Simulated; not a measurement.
The parent structure is La2O3 (space group P-3m1, No. 164; a = 3.906 Å, c = 6.039 Å).

The change: cell and atoms relaxed at a pressure of 50 GPa.

Levels (PAW, earlier PAW set): PBEsol (420 eV, spin-orbit coupling left out); r2SCAN (500 eV, spin-orbit coupling left out); HSE06 (420 eV, no spin-orbit coupling); PBEsol+SOC (600 eV, noncollinear with spin-orbit coupling).

One geometry, relaxed with PBEsol, under each level:

```csv
level,band gap,lowest conduction level above the VBM at special points,pressure
PBEsol,3.60 eV,K 3.60 eV; Γ 3.79 eV; M 4.05 eV; A 4.35 eV,50.00 GPa
r2SCAN,4.08 eV,K 4.08 eV; Γ 4.40 eV; M 4.59 eV; A 4.95 eV,58.66 GPa
HSE06,…,…,–
PBEsol+SOC,3.57 eV,K 3.57 eV; Γ 3.73 eV; M 4.02 eV; A 4.30 eV,–
```

Give the withheld HSE06 results.


- HSE06, band gap: 5.09 eV
- HSE06, lowest conduction level above the VBM at special points: K 5.09 eV; Γ 5.37 eV; M 5.72 eV

Single points use the geometry relaxed with PBEsol. Their cutoffs differ, which shifts pressures a little. The hybrid gap comes from the SCF mesh plus the semilocal run's edge points and a few special points and is an upper bound. The spin-orbit shifts are approximate. Load acts through the strain it causes; cell and atoms are relaxed under it. No phonon test of stability was made. No other phases were tried under pressure.
